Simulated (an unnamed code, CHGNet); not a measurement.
For CaC₂ (I4/mmm, No. 139; start mp-2482), the machine-learned potential CHGNet 0.3.0 (trained on PBE and PBE+U data) gives:

| Property | Value |
|---|---|
| lattice parameter a | 3.891 Å |
| c axis length | 6.390 Å |

Question: What does PBE-D4 in the unnamed code (plane waves, PAW) give for the same quantities?

Answer: 
- lattice constant a: 3.849 Å (drops by 1.1 %)
- lattice parameter c: 6.362 Å (falls by 0.4 %)

Changes are worked out from the printed values.

Unless a cell is named, each level is at its own relaxed cell (CHGNet 0.3.0 16.12, PBE-D4 15.71 Å³/atom).

Caveats: the relaxation could not lower the start's symmetry, so the cell can be a saddle point above a distorted one (CHGNet 0.3.0, PBE-D4). The unnamed code's density-functional and Hartree–Fock values are scalar-relativistic unless marked +SOC, with PAW data made under PBE.

A start named mp-… is a Materials Project structure, which can be a computed phase never made.

The unnamed code is a quantum-chemistry and plane-wave program.
